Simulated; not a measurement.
**BeSe: response to strain**

Start from BeSe in the zinc blende structure (space group F-43m, No. 216; a = 5.129 Å). Axes: x, y, z lie along the cube axes.

Strains are applied to the cell and any free atomic positions relax; under biaxial strain the out-of-plane vector relaxes too.

Level of theory: PBEsol (plane waves to 420 eV, PAW, without spin-orbit coupling).

```tsv
biaxial strain, plane normal [111], relaxed out of plane (%)	band gap (eV)
-2.5	2.24
-2.08	2.28
-1.67	2.33
-1.25	2.36
-0.83	?
-0.42	2.43
0	2.47
```

Task: Fit E_g = E₀ + Dε (ε in %) to the rows shown and predict the withheld row.

Result: Least squares on the printed values gives E₀ = 2.47 eV, D = 90.6 meV per % of strain (largest residual 0.01 eV); this predicts 2.40 eV, and the run gives 2.40 eV, in agreement.

No phonon test of stability was made.

The program is a first-principles code.
